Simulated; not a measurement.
Subject: the energy of the reaction as written. Reaction: 12 C (graphite) + 3 N2 (gas) → cell A. The sign is products less reactants.

Cell A: a layer of C (graphite, P6₃/mmc), 18 atoms, hexagonal cell of 8.54 Å (63.1 Å²), symmetry P6/mmm within 0.02 Å, 0.0 Å thick under 16 Å of vacuum, in-plane vectors held at the crystal's; planes from bottom to top: C12N6, all atoms in one plane; one whole hexagon of C missing from the layer, with N in place of each C around the hole: six times N bound to 2 C at 1.35 Å; spin state with PBE: run without spin, k-point mesh 4×4×1.
```
CELL_PARAMETERS angstrom
      8.53898     0.00000     0.00000
     -4.26949     7.39497     0.00000
      0.00000     0.00000    16.00000
ATOMIC_POSITIONS crystal
  C  0.50536 0.66397 0.50000
  C  0.66397 0.50536 0.50000
  C  0.33603 0.49464 0.50000
  C  0.49464 0.33603 0.50000
  C  0.15861 0.49464 0.50000
  C  0.84139 0.33603 0.50000
  C  0.15861 0.66397 0.50000
  C  0.84139 0.50536 0.50000
  C  0.33603 0.84139 0.50000
  C  0.49464 0.15861 0.50000
  C  0.50536 0.84139 0.50000
  C  0.66397 0.15861 0.50000
  N  0.66275 0.66275 0.50000
  N  0.33725 0.33725 0.50000
  N  0.00000 0.33725 0.50000
  N  0.00000 0.66275 0.50000
  N  0.33725 0.00000 0.50000
  N  0.66275 0.00000 0.50000
```

Reference: C (graphite, P6₃/mmc), 48 atoms in the cell, the relaxed perfect crystal repeated, atoms not moved again, k-point mesh 4×4×4 on the run's own vectors.

Reference: an isolated N2 molecule (singlet) in a box of 11 × 11 × 13 Å.

Plane-wave PAW calculations with the program, its default PAW set, cutoff 420 eV, 500 eV for r2SCAN. The structures are at rest with PBE+D3(BJ), within the held lattices; other levels are single points on them. HSE06 runs on coarser k-point meshes, mended by the PBE difference between the two meshes. Some cells are metallic or hold partly filled levels, where a hybrid on a coarse mesh is less sure. Neutral cells; Fermi-Dirac smearing of at most 0.05 eV in the solids, energies taken to zero width. The lattices are those relaxed with PBE+D3(BJ), so at other levels the solids can be strained, which adds to the spread. Cell A is held at graphite's in-plane lattice, not relaxed to its own, so its energy includes strain at every level, PBE too. A dispersion term (D3(BJ), or D4 for r2SCAN) was computed beside these levels and is taken off wherever the name lacks it. Static lattices, no vibrational contributions. The structures are the rest points that the relaxations reached, not proven lowest. Values are for these cell sizes. Cell A has symmetry P6/mmm within 0.02 Å and got no random move, so less symmetric positions, which may lie lower, weren't tried.

Problem. Predict the value from PBE.

Solution. 4.84 eV, for 12 C (graphite) + 3 N2 (gas) → cell A.

Problem. List the value at the remaining levels and say how far they part.

Solution. 
```csv
Level,value (eV),less PBE
PBE+D3(BJ),5.54,0.70
r2SCAN,5.53,0.69
r2SCAN+D4,5.98,1.14
HSE06,5.40,0.56
```

The levels shown span 1.14 eV, from PBE (4.84) to r2SCAN+D4 (5.98).
